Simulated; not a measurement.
# Input and output of a self-consistent single point for AlFe₃ (Pm-3m, 4 atoms in the cell) (unnamed code)

Computed with LDA (PW92), default PAW files made with PBE (plane waves; the unnamed code).

The input file:

Unnamed-code input:
```yaml
crystal:
  lattice:
    - [3.62109400, 0.00000000, 0.00000000]
    - [0.00000000, 3.62109400, 0.00000000]
    - [0.00000000, 0.00000000, 3.62109400]
  atoms:
    - { symbol: Al, position: [0.00000000, 0.00000000, 0.00000000] }
    - { symbol: Fe, position: [0.00000000, 0.50000000, 0.50000000], spin: 4.0 }
    - { symbol: Fe, position: [0.50000000, 0.00000000, 0.50000000], spin: 4.0 }
    - { symbol: Fe, position: [0.50000000, 0.50000000, 0.00000000], spin: 4.0 }
basis:
  ecutwfc: 420.0
kpoints:
  mp_grid: { grid: [9, 9, 9] }
hamiltonian:
  xc: lda
  pseudopotentials: { kind: paw }
magnetization:
  spin_polarized: true
scf:
  occupations: { method: fermi_dirac, width: 0.1 }
output:
  forces: true
  eigenvalues: true
  stress: true
```

Output, abridged:

```
WARN dft: RAYON_NUM_THREADS=1 ignored (pool sized by the plan → 1); use --threads N
Pseudopotentials: kind: paw
Pseudopotential: Al, paw, valence charge 3
Pseudopotential: Fe, paw, valence charge 16
Crystal: 4 atoms, lattice volume = 47.481 Å³
Basis set: ecut = 420 eV, 925 PW (Γ)
Bands: 38, of which v1, the nominal top of the filled ones, is band 26 counted from 1 (25 counted from 0)
Symmetry: 48 space group operations
Space group: Pm-3m (ITA 221), of the structure as read, at distance tolerance 3.6e-5 Å
Magnetic group: BNS 221.92 (UNI 1594), of the structure as read, at distance tolerance 3.6e-5 Å
k-points: 35 of 729
PAW frozen core: Al, regenerated for the run's functional, and the local potential with it
PAW frozen core: Fe, regenerated for the run's functional, and the local potential with it
Initial density: superposition of atomic densities (chi_scale 0.1, normalization cell)
Starting moments: Σ|m| = 12 μB on 3 of 4 sites
Initial wavefunctions: pseudopotential atomic-orbital guess
Eigensolver: davidson
Functional: x = slater, c = lda
SCF iter   1: F=—  HF=-13775.370409 eV  |F-HF|=—  |Δ(HF+E_count)|=         —  Δρ=2.22e-1 (↑2.22e-1 ↓1.11e-1)  dr2=5.18e0  dr2_m=1.16e1  M=6.230 μB ∫|m|=6.414 μB  β_m=0.30  ethr=3.10e-3  ⟨swp⟩=6.7  Hψ=10252  notcnv=0
Mixer restart at iter 1: flushing history
all-band conjugate gradients solve this SCF's bands
preconditioner: auto → Kerker (q_TF=auto, 2.761 Å⁻¹)
spin=Collinear: Kerker preconditioning applied to the charge; magnetization (m = ρ↑ − ρ↓) channel mixes plain (no charge-response kernel on spin).
SCF iter   2: F=—  HF=-13772.141465 eV  |F-HF|=—  |Δ(HF+E_count)|=    3.23e0  Δρ=1.01e-1 (↑1.01e-1 ↓8.10e-2)  dr2=4.10e-1  dr2_m=3.52e0  M=6.788 μB ∫|m|=7.011 μB  β_m=0.44  ethr=3.10e-3  ⟨swp⟩=2.6  Hψ=4895  notcnv=0  defer=174
SCF iter   3: F=—  HF=-13772.895920 eV  |F-HF|=—  |Δ(HF+E_count)|=   7.54e-1  Δρ=3.80e-2 (↑3.75e-2 ↓3.80e-2)  dr2=1.74e-1  dr2_m=5.98e-1  M=6.731 μB ∫|m|=6.982 μB  β_m=0.59  ethr=8.04e-4  ⟨swp⟩=2.6  Hψ=4185  notcnv=0  defer=174
SCF iter   4: F=—  HF=-13773.392092 eV  |F-HF|=—  |Δ(HF+E_count)|=         —  Δρ=9.98e-3 (↑8.24e-3 ↓9.98e-3)  dr2=2.24e-1  dr2_m=1.62e-3  M=6.614 μB ∫|m|=6.901 μB  β_m=0.59  ethr=3.42e-4  ⟨swp⟩=2.2  Hψ=4391  notcnv=0  defer=177
Mixer restart at iter 4: flushing history
SCF iter   5: F=—  HF=-13773.367916 eV  |F-HF|=—  |Δ(HF+E_count)|=   2.42e-2  Δρ=6.13e-3 (↑6.13e-3 ↓4.99e-3)  dr2=4.46e-2  dr2_m=7.16e-3  M=6.542 μB ∫|m|=6.822 μB  β_m=0.70  ethr=3.42e-4  ⟨swp⟩=2.0  Hψ=3919  notcnv=0  defer=173
SCF iter   6: F=—  HF=-13773.349194 eV  |F-HF|=—  |Δ(HF+E_count)|=   1.87e-2  Δρ=3.19e-3 (↑3.19e-3 ↓2.82e-3)  dr2=2.73e-2  dr2_m=6.94e-5  M=6.560 μB ∫|m|=6.842 μB  β_m=0.68  ethr=8.74e-5  ⟨swp⟩=2.5  Hψ=4790  notcnv=0  defer=174
SCF iter   7: F=—  HF=-13773.341019 eV  |F-HF|=—  |Δ(HF+E_count)|=   8.17e-3  Δρ=3.35e-3 (↑3.35e-3 ↓1.52e-3)  dr2=6.78e-3  dr2_m=4.28e-4  M=6.517 μB ∫|m|=6.793 μB  β_m=0.84  ethr=5.35e-5  ⟨swp⟩=2.0  Hψ=4196  notcnv=0  defer=174
SCF iter   8: F=—  HF=-13773.341869 eV  |F-HF|=—  |Δ(HF+E_count)|=   8.49e-4  Δρ=2.59e-4 (↑2.56e-4 ↓2.59e-4)  dr2=2.16e-4  dr2_m=2.31e-6  M=6.535 μB ∫|m|=6.813 μB  β_m=0.92  ethr=1.33e-5  ⟨swp⟩=2.1  Hψ=3606  notcnv=0  defer=174
SCF iter   9: F=—  HF=-13773.341857 eV  |F-HF|=—  |Δ(HF+E_count)|=   1.18e-5  Δρ=1.47e-4 (↑1.29e-4 ↓1.47e-4)  dr2=2.94e-5  dr2_m=1.10e-7  M=6.535 μB ∫|m|=6.814 μB  β_m=0.96  ethr=4.24e-7  ⟨swp⟩=2.0  Hψ=3107  notcnv=0  defer=174
SCF iter  10: F=—  HF=-13773.341861 eV  |F-HF|=—  |Δ(HF+E_count)|=   4.48e-6  Δρ=1.57e-5 (↑1.57e-5 ↓1.25e-5)  dr2=4.16e-7  dr2_m=9.58e-9  M=6.536 μB ∫|m|=6.816 μB  β_m=0.98  ethr=5.76e-8  ⟨swp⟩=2.0  Hψ=3344  notcnv=0  defer=174
SCF iter  11: F=—  HF=-13773.341861 eV  |F-HF|=—  |Δ(HF+E_count)|=   1.41e-7  Δρ=5.44e-6 (↑5.44e-6 ↓3.60e-6)  dr2=3.19e-8  dr2_m=6.80e-10  M=6.536 μB ∫|m|=6.816 μB  β_m=0.99  ethr=8.16e-10  ⟨swp⟩=2.6  Hψ=4235  notcnv=0  defer=174
SCF iter  12: F=-13773.341861 eV  HF=-13773.341861 eV  |F-HF|=2.24e-9  |Δ(HF+E_count)|=   5.20e-9  Δρ=1.45e-6 (↑1.45e-6 ↓1.21e-6)  dr2=2.60e-9  dr2_m=1.09e-11  M=6.536 μB ∫|m|=6.816 μB  ethr=6.25e-11  ⟨swp⟩=6.8  Hψ=10116  notcnv=0
SCF 1 converged in 12 iterations: F = -13773.341861 eV  dr2 = 2.60e-9
SCF converged after 12 iterations
Magnetization: 6.5364 μB (28.7682 up, 22.2318 down)
Absolute magnetization: 6.8159 μB (∫|ρ↑−ρ↓|, with the PAW one-centre terms)
Spin contamination: 0.0921 ħ² per cell (⟨S²⟩ above its minimum at these occupations)
Per-site moments (μB) at R_I (Å): [(-0.0741623873310025, 1.056206300619492), (2.1949674995487656, 1.056206300619492), (2.1949674995487656, 1.056206300619492), (2.1949674995487647, 1.056206300619492)]
Free energy (F): -13773.341861 eV
Harris-Foulkes:  -13773.341861 eV  (|F-HF|=2.24e-9)
Internal energy: -13773.237966 eV  (E = F + TS)
E sigma→0 (E₀):  -13773.289913 eV
Entropy (-TS):   -0.103896 eV (-25.974 meV/atom)
Fermi energy:    15.754470 eV
--- Per-component energies (eV) ---
  E_band       = -729.359888
  E_kinetic    = 1080.260383
  E_local      = -7467.616253  (includes V_loc(G=0)·N_el)
  E_nonlocal   = 679.127417
  E_hartree    = 3182.941176
  E_xc         = -392.125202
  E_vxc        = -485.838571  (∫ρ·V_xc dr)
  E_paw        = -4361.113165  (= ΣΔE_a)
  E_vpaw       = -901.183446  (= ΣTr[D̂ρ^β])
  E_aug_tail   = 0.002510  (compensation charges beyond the density's cutoff)
  E_ewald      = -6495.975156
  E_core_change = 1.260324  (= ΣΔE_core)
  E_smearing   = -0.103896  (= −TS)
  E_closure    = 0.000000  (closes the sum)
  Σ components = -13773.341861   (vs F -13773.341861, Δ=0.00e0)
--- Forces (eV/Å), atoms counted from 1 ---
  atom   1  Al    -0.00000000     0.00000000    -0.00000000
   [... zero for the other atoms too ...]
  max |Σ_I F_I| component: 2.64e-28 eV/Å
--- Stress (GPa, compression-positive) ---
      -10.805409       0.000000       0.000000
        0.000000     -10.805409       0.000000
        0.000000       0.000000     -10.805409
  P = ⅓ Tr σ = -10.8054 GPa (-108.054 kbar)
  The stress holds the Pulay correction. Without it, at fixed plane waves, as pw.x and ABINIT print it: P = -10.9657 GPa
--- Band table (eV; the first three rows and the last of 70) ---
  k-point 0 ↑: bands = ["-71.5556", "-71.4923", "-71.4923", "-38.0795", "-38.0795", "-38.0795", "-37.9364", "-37.9364", "-37.9364", "-37.8338", "-37.8338", "-37.8338", "5.8904", "10.5816", "11.5835", "11.5835", "11.9509", "11.9509", "11.9509", [...]
  k-point 1 ↑: bands = ["-71.5539", "-71.4939", "-71.4922", "-38.0752", "-38.0752", "-38.0727", "-37.9376", "-37.9376", "-37.9368", "-37.8415", "-37.8368", "-37.8368", "6.0389", "10.6471", "11.5124", "11.6856", "11.9802", "11.9802", "11.9918", [...]
  k-point 2 ↑: bands = ["-71.5490", "-71.4987", "-71.4922", "-38.0636", "-38.0636", "-38.0532", "-37.9415", "-37.9415", "-37.9378", "-37.8634", "-37.8447", "-37.8447", "6.4762", "10.7512", "11.2924", "11.9723", "12.0598", "12.0598", "12.1056", [...]
  k-point 34 ↓: bands = ["-69.0817", "-69.0796", "-69.0796", "-35.7677", "-35.7351", "-35.7345", "-35.7345", "-35.5088", "-35.5088", "-35.5077", "-35.4324", "-35.4324", "10.2186", "12.2671", "12.5795", "12.5795", "13.8440", "13.8440", "13.9440", [...]
```

The run converged in 12 iterations.

The starting cell comes from a database of computed structures (which also holds hypothetical and non-ambient phases and stackings), without a prior relaxation at this level. Its lattice was rescaled by up to half a per cent. The magnetic order is the one reached from the typed start; others were not searched systematically. With a pressure of about -11 GPa the cell is away from its equilibrium volume at this level. The unnamed code's pressure includes its estimate of the finite-basis (Pulay) stress.
